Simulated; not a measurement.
One structure in several materials: (0001) film, 2 layers, bare

Calculation: PBE (plane waves to 420 eV, PAW).

Model cells with vacuum, each cut from its own PBE crystal and relaxed in the symmetry of the start; in-plane lattice held, smallest surface cell. Spin was allowed only where a name says so.

Scalar-relativistic, no spin-orbit coupling.

| material | work function (eV) |
|---|---|
| Co (hcp), spin-polarised, net moment 3.4 μB | … |
| Os (hcp), spin-polarised, net moment 0.0 μB | … |
| Zr (hcp), spin-polarised, net moment 0.1 μB | 4.05 |
| Hf (hcp), spin-polarised, net moment 0.0 μB | 4.15 |
| Be (hcp) | 5.15 |
| Ti (hcp), spin-polarised, net moment 0.0 μB | 4.22 |
| Y (hcp), spin-polarised, net moment 0.7 μB | 3.31 |
| Ru (hcp), spin-polarised, net moment 0.0 μB | 5.01 |
| Re (hcp), spin-polarised, net moment 0.0 μB | 4.78 |

Q: Fill in the missing entries.

A: 
- Co (hcp), spin-polarised, net moment 3.4 μB, work function (eV): 5.00
- Os (hcp), spin-polarised, net moment 0.0 μB, work function (eV): 5.05
